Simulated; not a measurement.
## CsBr: pressure series

Consider CsBr in the CsCl type structure (space group Pm-3m, No. 221; a = 4.2420 Å).

Cell and atoms are relaxed at each pressure.

Method: PBEsol, spin-orbit coupling left out.

```
case              band gap        electron mass  volume per atom
----------------  --------  -------------------  ---------------
base               4.45 eV       0.29 mₑ (at Γ)         38.17 Å³
pressure −2 GPa    3.68 eV       0.34 mₑ (at Γ)         48.30 Å³
pressure −1 GPa    4.16 eV       0.31 mₑ (at Γ)         41.24 Å³
pressure 3 GPa     4.50 eV  0.30, 1.2 mₑ (at Γ)         33.40 Å³
pressure 7 GPa     4.19 eV  0.28, 1.2 mₑ (at Γ)         30.10 Å³
pressure 15 GPa    3.67 eV  0.25, 1.2 mₑ (at Γ)         26.49 Å³
pressure 30 GPa    2.86 eV  0.22, 1.2 mₑ (at Γ)         22.94 Å³
pressure 50 GPa    1.97 eV  0.20, 1.1 mₑ (at Γ)         20.32 Å³
pressure 75 GPa    1.02 eV  0.18, 1.1 mₑ (at Γ)         18.30 Å³
pressure 100 GPa   0.19 eV  0.14, 1.1 mₑ (at Γ)         16.90 Å³
```

Load acts through the strain it causes; cell and atoms are relaxed under it. Masses are band curvatures over ±0.01 Å⁻¹ around the edge. No phonon test of stability was made. No other phases were tried under pressure. The zero or small gap of CsBr under pressure 100 GPa can change with the level of theory.
